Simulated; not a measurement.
Zinc-blende GaN (not the stable wurtzite phase) under load (space group Imm2 once strained), the program with r2SCAN with spin-orbit coupling, rigid bands. Condition of this run: uniaxial stress along [110] of -20 GPa (compression positive) (the target of the relaxation). Band gap 1.57 eV, N_c = 1.50e18 cm⁻³ and N_v = 1.31e19 cm⁻³ at 300 K, conductivity masses along x (a = (0.09, 2.36, 2.12) Å; b = (2.36, 0.09, 2.12) Å; c = (2.45, 2.45, 0.00) Å) of 0.164 mₑ (electrons) and 0.966 mₑ (holes). Take k_BT = 0.02585 eV.

Q: A film of it is 8 nm thick, with its normal along the direction named. Estimate the confinement energies in an infinite well.

A: ħ²π²/(2m t²) = 0.376 eV·nm²/(m/mₑ × t²) gives 35.8 meV for electrons and 6.08 meV for holes, so the gap would widen to about 1.61 eV. Finite barriers and nonparabolic bands lower this, and with several valleys or bands the heaviest mass along the normal sets the lowest level, not this average.

Q: Find the intrinsic carrier density and the intrinsic Fermi level.

A: n_i = √(N_c N_v) exp(−E_g/2k_BT) = 4.43e18 × exp(−30.37) = 2.9e5 cm⁻³. The level lies (k_BT/2) ln(N_v/N_c) = 28 meV from mid-gap (positive towards the conduction band). Each 0.1 eV added to the gap lowers n_i by a factor of 6.9.

Q: What thermal injection velocity √(2k_BT/πm) limits a ballistic channel along the direction named?

A: 1.33e7 cm/s for electrons and 5.47e6 cm/s for holes, a ratio of √(m_h/m_e) = 2.43, for dilute carriers.

Rigid bands with the computed gap; masses take one relaxation time for all states. Geometry: cell and atoms relaxed with PBEsol.
